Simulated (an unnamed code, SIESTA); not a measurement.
A SIESTA input for a self-consistent single point of LaSiNi (I4_1md, 6 atoms in the cell) (DFT, GGA PBEsol, numerical atomic orbitals TZP, PseudoDojo PBEsol standard norm-conserving potentials (rewritten from UPF to PSML)):

```
# files in the folder: La.psml Si.psml Ni.psml (PseudoDojo PBEsol standard)
SystemName  LaSiNi
SystemLabel LaSiNi

NumberOfAtoms                6
NumberOfSpecies              3
%block ChemicalSpeciesLabel
  1 57 La
  2 14 Si
  3 28 Ni
%endblock ChemicalSpeciesLabel
LatticeConstant              7.424788 Ang
%block LatticeVectors
    -0.275814205    0.275814205    0.920789388
     0.275814205   -0.275814205    0.920789388
     0.275814205    0.275814205   -0.920789388
%endblock LatticeVectors
AtomicCoordinatesFormat      Ang
%block AtomicCoordinatesAndAtomicSpecies
    -0.000000000    0.000000000   10.280021198  1
     0.000000000    2.047862000    0.025022198  1
     0.000000000   -0.000000000    4.536948291  2
     2.047862000   -0.000000000    1.118615291  2
     0.000000000    2.047862000    5.642163716  3
     0.000000000   -0.000000000    2.223830716  3
%endblock AtomicCoordinatesAndAtomicSpecies

XC.functional                GGA
XC.authors                   PBEsol
PAO.BasisSize                TZP
PAO.EnergyShift              0.01 Ry
MeshCutoff                   400 Ry
%block kgrid.MonkhorstPack
    7   0   0  0.0
    0   7   0  0.0
    0   0   7  0.0
%endblock kgrid.MonkhorstPack
OccupationFunction           FD
ElectronicTemperature        1160.45 K

MaxSCFIterations             150
SCF.Mixer.Method             Broyden
SCF.Mixer.Weight             0.25
SCF.Mixer.History            6
SCF.DM.Tolerance             1.0E-04
Diag.ParallelOverK           true
WriteForces                  true
Charge.Mulliken              end
```

Question: Translate this input to the unnamed code.

Answer: This is the input that was run; spellings and numerical settings could be chosen otherwise.

Unnamed-code input:
```yaml
crystal:
  lattice:
    - [-2.04786200, 2.04786200, 6.83666600]
    - [2.04786200, -2.04786200, 6.83666600]
    - [2.04786200, 2.04786200, -6.83666600]
  atoms:
    - { symbol: La, position: [0.75183000, 0.75183000, 0.00000000] }
    - { symbol: La, position: [0.50183000, 0.00183000, 0.50000000] }
    - { symbol: Si, position: [0.33181000, 0.33181000, 0.00000000] }
    - { symbol: Si, position: [0.08181000, 0.58181000, 0.50000000] }
    - { symbol: Ni, position: [0.91264000, 0.41264000, 0.50000000] }
    - { symbol: Ni, position: [0.16264000, 0.16264000, 0.00000000] }
basis:
  ecutwfc: 420.0 eV
kpoints:
  mp_grid: { grid: [7, 7, 7] }
hamiltonian:
  xc: pbesol
  pseudopotentials: { paw: { folder: ./paw }, kind: paw }
scf:
  occupations: { method: fermi_dirac, width: 0.1 eV }
output:
  forces: true
  eigenvalues: true
  stress: true
```

Basis, cutoffs, solver keys and any potentials are the target program's own. This input uses DFT, PBEsol, plane waves, PAW files made with PBE.

The starting cell comes from a database of computed structures (which also holds hypothetical and non-ambient phases and stackings), without a prior relaxation at this level. Its lattice was rescaled by a random factor within 2.5 % of one. For this run, on top of that: lattice scaled by 0.98.
